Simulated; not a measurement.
## (ScAs)7/(KF)7 rock salt (110) superlattice on ScAs (ScAs held in this type, which need not be the stable form)

A (110) superlattice of 7 layers of ScAs and 7 of KF (both in the rock salt type), in-plane lattice that of ScAs; the cell holds Sc7As7K7F7 (ScAs held in this type, which need not be the stable form).

Level of theory: PBE (plane waves to 420 eV, PAW). No spin–orbit coupling. Its k-point mesh 10×7×2, Fermi–Dirac width 0.05 eV.

* **period**: 27.32 Å
* **in-plane lattice vector**: 3.878 Å
* **strain of bulk KF held on this lattice, in plane and along the normal**: +1.19 and +1.14 %, then -0.84 %
* **PBE gap of the superlattice by band count**: none or nearly none, so that it is metallic at this level
* **band offsets**: not given, since the middle of a layer isn't like its bulk (the averaged potential bends, or planes rumple or pair)

```yaml
crystal:
  lattice:
    - [3.87812, 0.00000, 0.00000]
    - [0.00000, 5.48202, 0.00000]
    - [0.00000, 0.00000, 27.32237]
  atoms:
    - { symbol: Sc, position: [0.00000, 0.00000, 0.00507] }
    - { symbol: As, position: [0.00000, 0.50000, 0.00454] }
    - { symbol: Sc, position: [0.50000, 0.50000, 0.07418] }
    - { symbol: As, position: [0.50000, 0.00000, 0.07358] }
    - { symbol: Sc, position: [0.00000, 0.00000, 0.14597] }
    - { symbol: As, position: [0.00000, 0.50000, 0.14582] }
    - { symbol: Sc, position: [0.50000, 0.50000, 0.21663] }
    - { symbol: As, position: [0.50000, 0.00000, 0.21663] }
    - { symbol: Sc, position: [0.00000, 0.00000, 0.28730] }
    - { symbol: As, position: [0.00000, 0.50000, 0.28745] }
    - { symbol: Sc, position: [0.50000, 0.50000, 0.35909] }
    - { symbol: As, position: [0.50000, 0.00000, 0.35969] }
    - { symbol: Sc, position: [0.00000, 0.00000, 0.42820] }
    - { symbol: As, position: [0.00000, 0.50000, 0.42873] }
    - { symbol: K, position: [0.50000, 0.50000, 0.51537] }
    - { symbol: F, position: [0.50000, 0.00000, 0.49190] }
    - { symbol: K, position: [0.00000, 0.00000, 0.57384] }
    - { symbol: F, position: [0.00000, 0.50000, 0.58328] }
    - { symbol: K, position: [0.50000, 0.50000, 0.64875] }
    - { symbol: F, position: [0.50000, 0.00000, 0.64429] }
    - { symbol: K, position: [0.00000, 0.00000, 0.71663] }
    - { symbol: F, position: [0.00000, 0.50000, 0.71663] }
    - { symbol: K, position: [0.50000, 0.50000, 0.78452] }
    - { symbol: F, position: [0.50000, 0.00000, 0.78898] }
    - { symbol: K, position: [0.00000, 0.00000, 0.85942] }
    - { symbol: F, position: [0.00000, 0.50000, 0.84999] }
    - { symbol: K, position: [0.50000, 0.50000, 0.91790] }
    - { symbol: F, position: [0.50000, 0.00000, 0.94136] }
```
